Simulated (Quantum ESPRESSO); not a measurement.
Input and output of a zone-centre phonon calculation for CrGa4 (Im-3m, 5 atoms in the cell) (Quantum ESPRESSO).

Computed with LDA (PZ), GBRV 1.5 ultrasoft (LDA) pseudopotentials (plane waves; Quantum ESPRESSO).

```xyz
5
Lattice="-2.8130 2.8130 2.8130 2.8130 -2.8130 2.8130 2.8130 2.8130 -2.8130" Properties=species:S:1:pos:R:3 pbc="T T T"
Cr     0.0000     0.0000     0.0000
Ga     1.4065     1.4065    -1.4065
Ga     1.4065    -1.4065     1.4065
Ga     1.4065     1.4065     1.4065
Ga    -1.4065     1.4065     1.4065
```

Reference input (self-consistent single point, DFT, LDA (PZ), plane waves, GBRV 1.5 ultrasoft (LDA) pseudopotentials): ecutwfc = 50 Ry; ecutrho = 400 Ry; occupations = smearing; smearing = fermi-dirac; degauss = 0.0073499 Ry; potentials = {Cr: cr_lda_v1.5.uspp.F.UPF, Ga: ga_lda_v1.4.uspp.F.UPF}; K_POINTS = automatic 4 4 4 0 0 0; conv_thr = 1e-10 Ry; mixing_beta = 0.4. This run's input differs from it in these lines:

```diff
@@ -12,4 +12,4 @@
   ntyp = 2,
-  ecutwfc = 50,
-  ecutrho = 400,
+  ecutwfc = 25,
+  ecutrho = 200,
   occupations = 'smearing',
```

Step 2 (ph.x):

```fortran
phonons at the zone centre
&inputph
  prefix = 'crga4',
  outdir = './work',
  tr2_ph = 1.0d-14,
  fildyn = 'dyn.G',
/
0.0 0.0 0.0
```

Step 3 (dynmat.x):

```fortran
&input
  fildyn = 'dyn.G',
  asr = 'crystal',
/
```

The program printed (abridged):

Output of step 1:

```
     Self-consistent Calculation

     iteration #  1     ecut=    25.00 Ry     beta= 0.40

     negative rho (up, down):  5.604E-04 0.000E+00

     total energy              =   -1804.89577154 Ry
     estimated scf accuracy    <      66.89478927 Ry

     iteration #  2     ecut=    25.00 Ry     beta= 0.40

     negative rho (up, down):  1.561E-03 0.000E+00

     total energy              =   -1833.08893586 Ry
     estimated scf accuracy    <      27.19416731 Ry

     iteration #  3     ecut=    25.00 Ry     beta= 0.40

     negative rho (up, down):  1.141E-03 0.000E+00

     total energy              =   -1834.70320737 Ry
     estimated scf accuracy    <       4.17414394 Ry

   [... 12 blocks of this kind left out ...]

     iteration # 16     ecut=    25.00 Ry     beta= 0.40

     negative rho (up, down):  1.539E-03 0.000E+00

     total energy              =   -1835.08050406 Ry
     estimated scf accuracy    <          6.0E-09 Ry

     iteration # 17     ecut=    25.00 Ry     beta= 0.40

     negative rho (up, down):  1.539E-03 0.000E+00
     End of self-consistent calculation

     the Fermi energy is    10.7148 ev

!    total energy              =   -1835.08050406 Ry
     estimated scf accuracy    <          7.6E-11 Ry
     smearing contrib. (-TS)   =      -0.00187141 Ry
     internal energy E=F+TS    =   -1835.07863265 Ry

     convergence has been achieved in  17 iterations

     negative rho (up, down):  1.539E-03 0.000E+00

     Forces acting on atoms (cartesian axes, Ry/au):

     atom    1 type  1   force =     0.00000000    0.00000000    0.00000000
   [... zero for the other atoms too ...]

     Total force =     0.000000     Total SCF correction =     0.000000

     negative rho (up, down):  1.539E-03 0.000E+00
          total   stress  (Ry/bohr**3)                   (kbar)     P=     -734.48
  -0.00499288   0.00000000   0.00000000         -734.48        0.00        0.00
   0.00000000  -0.00499288   0.00000000            0.00     -734.48        0.00
   0.00000000   0.00000000  -0.00499288            0.00        0.00     -734.48

   JOB DONE.
```

Output of step 2:

```
     Reading xml data from directory:

     ./work/crga4.save/

     G-vector sticks info
     --------------------
     sticks:   dense  smooth     PW     G-vecs:    dense   smooth      PW
     Sum        1267     631    229                28675    10149    2171

     negative rho (up, down):  1.539E-03 0.000E+00
     Reading collected, re-writing distributed wavefunctions in ./work/

     Number and degeneracy of irreps per q-point
       N         xq(1)         xq(2)         xq(3)   N irreps
       1   0.000000000   0.000000000   0.000000000       6
        1   2   3   3   3   3

     Calculation of q =    0.0000000   0.0000000   0.0000000

     phonons at the zone centre

     bravais-lattice index     =            0
     lattice parameter (alat)  =       9.2073  a.u.
   [... lines left out ...]

     Atomic displacements:
     There are    6 irreducible representations

     Representation     1      1 modes -  To be done

     Representation     2      2 modes -  To be done

     Representation     3      3 modes -  To be done

     Representation     4      3 modes -  To be done

     Representation     5      3 modes -  To be done

     Representation     6      3 modes -  To be done

     Alpha used in Ewald sum =   1.7000

     negative rho (up, down):  1.539E-03 0.000E+00
     Representation #   1 mode #   1

     Self-consistent Calculation

      iter #   1   av.it.:   8.0
      thresh= 1.000E-02 alpha_mix =  0.700 |ddv_scf|^2 =  1.963E-05

      iter #   2   av.it.:  12.5
      thresh= 4.430E-04 alpha_mix =  0.700 |ddv_scf|^2 =  1.280E-07

   [... 2 blocks of this kind left out ...]

      iter #   5   av.it.:  15.4
      thresh= 2.052E-07 alpha_mix =  0.700 |ddv_scf|^2 =  6.003E-15
     End of self-consistent calculation

     Convergence has been achieved

     Representation #   2 modes #   2   3

     Self-consistent Calculation

      iter #   1   av.it.:   8.3
      thresh= 1.000E-02 alpha_mix =  0.700 |ddv_scf|^2 =  4.664E-06

      iter #   2   av.it.:  14.4
      thresh= 2.160E-04 alpha_mix =  0.700 |ddv_scf|^2 =  2.837E-08

   [... 2 blocks of this kind left out ...]

      iter #   5   av.it.:  17.1
      thresh= 8.329E-08 alpha_mix =  0.700 |ddv_scf|^2 =  3.025E-16

     End of self-consistent calculation

     Convergence has been achieved

   [... 3 blocks of this kind left out ...]

     Representation #   6 modes #  13  14  15

     Self-consistent Calculation

      iter #   1   av.it.:   9.9
      thresh= 1.000E-02 alpha_mix =  0.700 |ddv_scf|^2 =  8.539E-06

      iter #   2   av.it.:  17.4
   [... lines left out ...]
 **************************************************************************

     Mode symmetry, O_h (m-3m)  point group:

     freq (   1-   3) =         26.3  [cm-1]   --> T_1u G_15  G_4- I
     freq (   4-   5) =         73.5  [cm-1]   --> E_u  G_12' G_3-
     freq (   6-   8) =        144.5  [cm-1]   --> T_2u G_25  G_5-
     freq (   9-  11) =        174.7  [cm-1]   --> T_1u G_15  G_4- I
     freq (  12-  12) =        190.8  [cm-1]   --> A_2u G_2'  G_2-
     freq (  13-  15) =        324.7  [cm-1]   --> T_1u G_15  G_4- I
   JOB DONE.
```

Output of step 3:

```
     diagonalizing the dynamical matrix ...

 q =      0.00000000     0.00000000     0.00000000
 **************************************************************************
     freq (    1) =      -0.000000 [THz] =      -0.000005 [cm-1]
 (  0.015065   0.000000     0.094177   0.000000    -0.436925   0.000000   )
 (  0.015065   0.000000     0.094177   0.000000    -0.436925   0.000000   )
 (  0.015065   0.000000     0.094177   0.000000    -0.436925   0.000000   )
 (  0.015065   0.000000     0.094177   0.000000    -0.436925   0.000000   )
 (  0.015065   0.000000     0.094177   0.000000    -0.436925   0.000000   )
     freq (    2) =      -0.000000 [THz] =      -0.000001 [cm-1]
 ( -0.406601   0.000000    -0.178653   0.000000    -0.052527   0.000000   )
   [... lines left out ...]
     freq (   15) =       9.734249 [THz] =     324.699583 [cm-1]
 ( -0.603135   0.000000     0.245841   0.000000    -0.555532   0.000000   )
 ( -0.022110   0.000000    -0.037841   0.000000     0.043580   0.000000   )
 (  0.247005   0.000000    -0.240384   0.000000     0.246123   0.000000   )
 (  0.164447   0.000000     0.148716   0.000000     0.163565   0.000000   )
 (  0.060448   0.000000    -0.053827   0.000000    -0.038978   0.000000   )
 **************************************************************************
```

The run converged in 17 iterations.  The full log also holds: “c_bands:  1 eigenvalues not converged”.

Summary of the result:
| Quantity | Result |
|---|---|
| Free energy E − TS | -24967.5422 eV |
| Fermi level (on the code's own zero) | 10.71 eV |
| Pressure | -73.45 GPa |
| Zone-centre frequencies (cm⁻¹; negative means imaginary) | 0, 0, 0, 73, 73, 145, 145, 145, 175, 175, 175, 191, 325, 325, 325 |

The starting cell comes from a database of computed structures (which also holds hypothetical and non-ambient phases and stackings), without a prior relaxation at this level. Its lattice was rescaled by up to half a per cent. Spin polarisation is off. The cutoffs of 25 and 200 Ry are too low for the stress: at 50 and 400 Ry the same cell has a pressure of -5.63 GPa, so most of the -73.45 GPa is an artefact of the small basis. The frequencies are those of this low cutoff too, and aren't shown to be converged.
